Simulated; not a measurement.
(AlN)1/(GaN)9 wurtzite (0001) superlattice on GaN, space group P3m1.

```xyz
20
Lattice="3.2181 0.0000 0.0000 -1.6091 2.7870 0.0000 0.0000 0.0000 26.0864" Properties=species:S:1:pos:R:3 pbc="T T T"
Al     0.0000     1.8580    -0.0447
N      0.0000     1.8580     1.8611
Ga     1.6091     0.9290     2.5170
N      1.6091     0.9290     4.4933
Ga     0.0000     1.8580     5.1376
N      0.0000     1.8580     7.1146
Ga     1.6091     0.9290     7.7590
N      1.6091     0.9290     9.7362
Ga     0.0000     1.8580    10.3807
N      0.0000     1.8580    12.3579
Ga     1.6091     0.9290    13.0024
N      1.6091     0.9290    14.9796
Ga     0.0000     1.8580    15.6241
N      0.0000     1.8580    17.6013
Ga     1.6091     0.9290    18.2457
N      1.6091     0.9290    20.2229
Ga     0.0000     1.8580    20.8671
N      0.0000     1.8580    22.8440
Ga     1.6091     0.9290    23.4916
N      1.6091     0.9290    25.4737
```

Level of theory: PBE (plane waves to 420 eV, PAW). Spin–orbit coupling is left out; PBE gaps are too small against experiment. Its k-point mesh 9×9×1, Fermi–Dirac width 0.01 eV.

Q: List the levels next to the gap at Γ of this cell's own (folded) zone, from the top of the valence band (the table ends after a fixed count of bands, which can cut a degenerate set).

A: 
```tsv
band	E − E_v (eV)
v4	-0.096
v3	-0.069
v2	0.000
v1	0.000
c1	1.814
c2	2.635
c3	2.790
c4	3.752
```
